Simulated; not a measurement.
Base system: NaF in the rock salt structure (space group Fm-3m, No. 225).

```
CELL_PARAMETERS angstrom
      0.00000     2.35059     2.35059
      2.35059     0.00000     2.35059
      2.35059     2.35059     0.00000
ATOMIC_POSITIONS crystal
  Na 0.00000 0.00000 0.00000
  F  0.50000 0.50000 0.50000
```

Cartesian axes are those of the cell as printed.

The values are results of PBE (PAW, scalar-relativistic without spin-orbit coupling), not measurements.

For the base:

| Item | Result |
|---|---|
| Band gap | 6.09 eV |
| Pressure | 0.00 GPa |

The change: compressive biaxial strain of 1.50 % in the plane normal to [001], as in epitaxy on a mismatched substrate; the out-of-plane cell vector and the atoms relax.

Estimate the effect on the out-of-plane strain, band gap, pressure and energy relative to the base.

The out-of-plane strain is +0.77 %; the band gap increases by 0.116 eV, from 6.09 eV to 6.20 eV; the pressure (mean of the normal stresses, compression positive) goes from zero to 1.12 GPa; the energy grows by 2.0 meV/atom.

Stability against distortions was not tested.
